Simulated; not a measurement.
A 95-atom cell of O vacancy in wurtzite ZnO, charge +2, off equilibrium (a step of a relaxation). The numbers are results of PBE, PAW (plane waves to 420 eV), not measurements. 2×2×2 shifted k-points, no spin polarisation. The relaxation began from host sites, with small random moves.

```
95
Lattice="9.838 0.000 0.000 0.000 11.360 0.000 0.000 0.000 10.588" Properties=species:S:1:pos:R:3 pbc="T T T"
Zn     0.000     1.900     5.324
Zn     0.003     4.235     2.789
Zn     2.017     0.720     2.798
Zn     1.679     4.756     5.317
O      0.001     3.792     4.669
O      1.642     0.947     4.675
O      1.665     4.740     1.982
Zn    -0.001     1.899    10.115
Zn     0.002     3.830     7.906
Zn     1.672     0.929     7.906
Zn     1.671     4.762    10.552
O      0.000     1.897     7.327
O      0.001     3.813     9.954
O      1.658     0.937     9.951
O      1.647     4.740     7.301
Zn     0.000     7.564     5.284
Zn     0.004     9.430     2.653
Zn     1.666     6.674     2.635
Zn     1.637    10.373     5.320
O     -0.001     7.561     1.986
O      0.002     9.465     4.645
O      1.641     6.623     4.631
O      1.631    10.391     1.977
Zn     0.000     7.568    10.562
Zn    -0.001     9.453     7.927
Zn     1.644     6.644     7.922
Zn     1.649    10.376    10.544
O      0.001     7.574     7.282
O      0.001     9.463     9.933
O      1.640     6.631     9.928
O      1.644    10.408     7.303
Zn     3.311     1.918     5.320
Zn     3.308     3.814     2.659
Zn     4.921     0.941     2.635
Zn     4.923     4.755     5.288
O      3.285     1.915     1.982
O      3.284     3.789     4.649
O      4.922     0.955     4.631
O      4.922     4.733     1.981
Zn     3.303     1.912    10.553
Zn     3.292     3.798     7.930
Zn     4.919     0.935     7.931
Zn     4.926     4.746    10.562
O      3.287     1.897     7.303
O      3.284     3.790     9.934
O      4.917     0.944     9.939
O      4.921     4.736     7.285
Zn     3.286     7.577     5.277
Zn     3.305     9.427     2.627
Zn     4.921     6.626     2.628
Zn     4.919    10.409     5.282
O      3.291     7.568     1.969
O      3.275     9.477     4.625
O      4.920     6.634     4.626
O      4.919    10.424     1.985
Zn     3.288     7.570    10.550
Zn     3.294     9.455     7.920
Zn     4.921     6.631     7.915
Zn     4.922    10.405    10.561
O      3.282     7.574     7.275
O      3.288     9.467     9.927
O      4.920     6.625     9.919
O      4.921    10.416     7.279
Zn     6.533     1.917     5.322
Zn     6.535     3.803     2.659
Zn     7.828     0.726     2.795
Zn     8.170     4.753     5.317
O      6.555     1.916     1.979
O      6.560     3.788     4.649
O      8.200     0.949     4.673
O      8.175     4.737     1.983
Zn     6.538     1.906    10.542
Zn     6.551     3.798     7.928
Zn     8.170     0.926     7.909
Zn     8.173     4.761    10.555
O      6.554     1.895     7.306
O      6.561     3.788     9.932
O      8.183     0.931     9.957
O      8.196     4.740     7.301
Zn     6.556     7.576     5.279
Zn     6.528     9.425     2.631
Zn     8.173     6.668     2.634
Zn     8.202    10.375     5.316
O      6.551     7.571     1.968
O      6.564     9.476     4.627
O      8.198     6.623     4.630
O      8.210    10.392     1.982
Zn     6.551     7.568    10.550
Zn     6.548     9.458     7.921
Zn     8.195     6.643     7.922
Zn     8.195    10.368    10.560
O      6.559     7.576     7.276
O      6.557     9.466     9.927
O      8.200     6.632     9.928
O      8.197    10.409     7.300
```

Which atoms (counted from 1) feel the largest forces, and how much energy is released by the end of this relaxation?


```
atom     Fx     Fy     Fz  size (eV/Å)
----  -----  -----  -----  -----------
Zn1    0.02   0.00  -0.16         0.16
O68    0.10  -0.10   0.05         0.15
O36   -0.10  -0.06   0.09         0.15
```
Relaxation lowers the energy by 0.023 eV.
